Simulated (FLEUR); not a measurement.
**Short convergence ladders for CeO2 (I4mm, 3 atoms in the cell)**

```yaml
crystal:
  lattice:
    - [0.00000, 2.69148, 2.69148]
    - [2.69148, 0.00000, 2.69148]
    - [2.69148, 2.69148, 0.00000]
  atoms:
    - { symbol: Ce, position: [0.00929, 0.00929, 0.99071] }
    - { symbol: O, position: [0.25000, 0.25000, 0.25000] }
    - { symbol: O, position: [0.75000, 0.75000, 0.75000] }
```

Base method: PBE, all-electron FLAPW (FLEUR), scalar-relativistic valence.

Base settings: Kmax = 4.1 1/bohr; GmaxXC = 16.4 1/bohr; xcFunctional = pbe; jspins = 1; l_soc = F; mode = hist; fermiSmearingEnergy = 0.00036749 Htr; mesh (inpgen div1-3) = 4 4 4; inpgen gamma flag = true; Gmax = 16.4 1/bohr.

Core times come from one kind of shared machine, to one figure; runs under 30 s give none.

**Shifted k-point meshes**

In this ladder: kpt_gamma = false.

Shifted meshes do not hold Γ, so a gap read on them misses any band edge there.

Only quantities that move along the ladder and can be compared are tabulated.

| kpt_div | free energy less the last step's (meV/atom) | gap on the mesh (eV) | core time / last (rough) |
|---|---|---|---|
| 4 4 4 | -1.57 | 2.192 | 0.06 |
| 6 6 6 | -0.49 | 2.114 | 0.2 |
| 8 8 8 | -0.48 | 2.084 | 0.4 |
| 10 10 10 | -0.12 | 2.071 | 0.6 |
| 12 12 12 | 0.00 | 2.064 | 1 |

Coarsest kpt_div that holds the free energy within 1 meV/atom of the last step, with all finer ones: 6 6 6, at about 0.2 of the last step's time; the step before is off by 1.6 meV/atom.

**The width of Fermi-Dirac smearing**

The mesh stays at the base's, so the ladder's end is converged at best in this setting alone.

Only quantities that move along the ladder and can be compared are tabulated.

```csv
fermiSmearingEnergy,free energy less the last step's (meV/atom),largest difference of a force vector from the last step's (eV/Å),gap on the mesh (eV),core time / last (rough)
0.0367493 Htr,-740.15,0.134,3.912,1
0.0183747 Htr,-102.72,0.046,2.561,1
0.00734986 Htr,-0.90,0.002,2.087,0.9
0.00367493 Htr,0.00,0.000,2.074,0.7
0.00073499 Htr,0.00,0.000,2.074,1
```

Widest fermiSmearingEnergy that holds the free energy within 5 meV/atom of the last step, with all finer ones: 0.00734986 Htr; the step before is off by 100 meV/atom.

Widest fermiSmearingEnergy that holds the gap on the mesh within 0.01 eV of the last step, with all finer ones: 0.00367493 Htr; the step before is off by 0.012 eV.

Widest fermiSmearingEnergy that holds the forces within 0.02 eV/Å of the last step, with all finer ones: 0.00734986 Htr; the step before is off by 0.046 eV/Å.

On the base run: the starting cell has typed, rounded lattice constants, without a prior relaxation at this level. Its lattice was rescaled by up to half a per cent. One atom was moved a little off its site on purpose. Spin-orbit coupling is off. The f electrons are in the valence without U or exact exchange, which can misplace them near the Fermi level. Spin-orbit terms, which matter for f shells, are left out. Values depend on the basis (sphere radii, cutoffs, local orbitals), which need not be converged.

Left out of this page: 1 run of the series failed or unconverged.
